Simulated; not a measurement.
Checking a run of the unnamed code on SrCu₄As₂ (R-3m, 7 atoms in the cell). The aim is a self-consistent single point with DFT, LDA (PW92), plane waves, default PAW files made with PBE.

The input file:

Unnamed-code input:
```yaml
crystal:
  lattice:
    - [2.07842500, 1.19997900, 7.88018300]
    - [-2.07842500, 1.19997900, 7.88018300]
    - [0.00000000, -2.39995800, 7.88018300]
  atoms:
    - { symbol: Sr, position: [0.00000000, 0.00000000, 0.00000000] }
    - { symbol: Cu, position: [0.55920300, 0.55920300, 0.55920300] }
    - { symbol: Cu, position: [0.44079700, 0.44079700, 0.44079700] }
    - { symbol: Cu, position: [0.85499700, 0.85499700, 0.85499700] }
    - { symbol: Cu, position: [0.14500300, 0.14500300, 0.14500300] }
    - { symbol: As, position: [0.75238700, 0.75238700, 0.75238700] }
    - { symbol: As, position: [0.24761300, 0.24761300, 0.24761300] }
basis:
  ecutwfc: 210.0
kpoints:
  mp_grid: { grid: [6, 6, 6] }
hamiltonian:
  xc: lda
  pseudopotentials: { kind: paw }
scf:
  occupations: { method: methfessel_paxton, width: 0.1 }
output:
  forces: true
  eigenvalues: true
  stress: true
```

Log, with long lists cut:

```
WARN basis.ecutwfc = 210 eV is below the records' recommended cutoff, and the density's cutoff is lower with it unless basis.ecutrho_ratio is high enough to …
   [... lines left out ...]
Basis set: ecut = 210 eV, 793 PW (Γ), FFT grids on a1−a3, a2−a3, a3
Bands: 70, of which v1, the nominal top of the filled ones, is band 58 counted from 1 (57 counted from 0)
Symmetry: 12 space group operations
Space group: R-3m (ITA 166), of the structure as read, at distance tolerance 4.9e-5 Å
k-points: 32 of 216
PAW frozen core: Sr, regenerated for the run's functional, and the local potential with it
PAW frozen core: Cu, regenerated for the run's functional, and the local potential with it
PAW frozen core: As, regenerated for the run's functional, and the local potential with it
Initial density: superposition of atomic densities (neutral atoms: chi_scale 0, normalization atom), corrected by the library's trained network
Initial wavefunctions: pseudopotential atomic-orbital guess
Eigensolver: davidson
Functional: x = slater, c = lda
SCF iter   1: F=—  HF=-39176.895882 eV  |F-HF|=—  |Δ(HF+E_count)|=         —  Δρ=1.20e-1  dr2=6.82e0  ethr=1.77e-3  ⟨swp⟩=6.3  Hψ=8138  notcnv=0  defer=21
all-band conjugate gradients solve this SCF's bands
preconditioner: auto → LDOS
SCF iter   2: F=—  HF=-39189.756360 eV  |F-HF|=—  |Δ(HF+E_count)|=    1.29e1  S|Δr|=    0.00e0  Δρ=2.92e-1  dr2=5.26e1  ethr=1.77e-3  ⟨swp⟩=3.8  Hψ=6874  notcnv=0  defer=163  recentre
   [... lines left out ...]
SCF iter   9: F=—  HF=-39167.570733 eV  |F-HF|=—  |Δ(HF+E_count)|=   4.38e-5  S|Δr|=    0.00e0  Δρ=1.93e-4  dr2=3.04e-5  ethr=1.93e-7  ⟨swp⟩=2.0  Hψ=2750  notcnv=0  defer=158
SCF iter  10: F=—  HF=-39167.570717 eV  |F-HF|=—  |Δ(HF+E_count)|=   1.66e-5  S|Δr|=    0.00e0  Δρ=2.05e-5  dr2=3.51e-7  ethr=2.62e-8  ⟨swp⟩=2.0  Hψ=2878  notcnv=0  defer=158
SCF iter  11: F=-39167.570717 eV  HF=-39167.570717 eV  |F-HF|=4.00e-9  |Δ(HF+E_count)|=   5.44e-8  S|Δr|=    0.00e0  Δρ=2.72e-6  dr2=1.33e-8  ethr=8.62e-11  ⟨swp⟩=9.3  Hψ=8777  notcnv=0
SCF 1 converged in 11 iterations: F = -39167.570717 eV  dr2 = 1.33e-8
Stability not checked (fill_not_monotonic)
Free energy (F): -39167.570717 eV
Internal energy: -39167.569752 eV  (E = F + TS)
E sigma→0 (E₀):  -39167.570475 eV
Entropy (-TS):   -0.000964 eV (-0.138 meV/atom)
Fermi energy:    12.699227 eV
--- Forces (eV/Å), atoms counted from 1 ---
  atom   1  Sr     0.00000000     0.00000000     0.00000000
  atom   2  Cu     0.00000000    -0.00000000     0.09014901
  atom   3  Cu    -0.00000000     0.00000000    -0.09014901
   [... lines left out ...]
  atom   7  As    -0.00000000     0.00000000    -0.29245846
--- Stress (GPa, compression-positive) ---
       -4.599545      -0.000000      -0.000000
       -0.000000      -4.599545       0.000000
       -0.000000       0.000000      -5.868566
  P = ⅓ Tr σ = -5.0226 GPa (-50.226 kbar)
  The stress holds the Pulay correction. Without it, at fixed plane waves, as pw.x and ABINIT print it: P = -337.3826 GPa
```

Can these results be used? Check the input.

The run is not sound. The fault is a basis or grid far too coarse for these potentials. The error of an incomplete plane-wave basis or grid does not cancel at such settings. To fix it, restore the cutoff that the potentials need and check convergence. The run converged in 11 iterations without an error; against the sound input the free energy goes up by 7.05 eV/atom, the pressure goes from -6.14 to -5.02 GPa and the largest force goes from 0.132 to 0.555 eV/Å. At a fixed set of plane waves, without the program's Pulay estimate, the pressure is -337.38 GPa against -6.20 GPa.

The sound input it was made from differs as follows (other fixes are possible):
```diff
-basis:
-  ecutwfc: 210.0
```

With that input, the run converged in 8 iterations: free energy E − TS (on the zero of these files) -39216.9507 eV; Fermi level (on the code's own zero) 13.05 eV; pressure -6.14 GPa; largest force (vector length) 0.132 eV/Å (DFT, LDA (PW92), plane waves, default PAW files made with PBE).

On the sound input: the starting cell comes from a database of computed structures (which also holds hypothetical and non-ambient phases and stackings), without a prior relaxation at this level. Spin polarisation is off. With a pressure of about -6 GPa the cell is away from its equilibrium volume at this level. The unnamed code's pressure includes its estimate of the finite-basis (Pulay) stress. The run gives no clean gap (levels at the Fermi energy touch, overlap or are partly filled at this smearing), which alone does not show that the compound is a metal.
